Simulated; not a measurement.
**A computed series for TiAl3: point defects**

The reference is a 20-atom supercell of TiAl$_{3}$ (space group I4/mmm, No. 139; a = 3.816 Å, c = 8.551 Å) at its relaxed geometry.

One neutral defect a cell, atoms relaxed at fixed cell.

Level of theory: PBEsol (plane waves to 420 eV, PAW, no spin-orbit coupling).

| variant | largest displacement of a host atom from its site in the perfect cell | pressure | energy gained by relaxation |
|---|---|---|---|
| perfect supercell | – | 0.0 GPa | – |
| Ti vacancy, symmetric start | 0.15 Å | -1.0 GPa | 0.22 eV |
| Ti interstitial (started 1.91 Å from the nearest host atom) | … | … | – |
| B on a Al site, symmetric start | 0.22 Å | -3.4 GPa | 0.54 eV |
| Al vacancy, symmetric start | 0.05 Å | -0.8 GPa | 0.04 eV |

Complete the table.


- Ti interstitial (started 1.91 Å from the nearest host atom), largest displacement of a host atom from its site in the perfect cell: 2.72 Å
- Ti interstitial (started 1.91 Å from the nearest host atom), pressure: 9.1 GPa

In so small a cell the defect repeats every few ångströms: this is an ordered compound, not a dilute defect. Defects with a symmetric start kept the site's symmetry and may sit on a saddle; the others started slightly shaken. In the cell with the Ti interstitial, host atoms left their sites, the farthest by about the distance between neighbouring atoms (2.70 Å). Its values therefore belong to a rearranged cell, not to a Ti atom squeezed into an otherwise intact lattice. All final runs are without spin polarisation.

The program is a code for electronic structure.
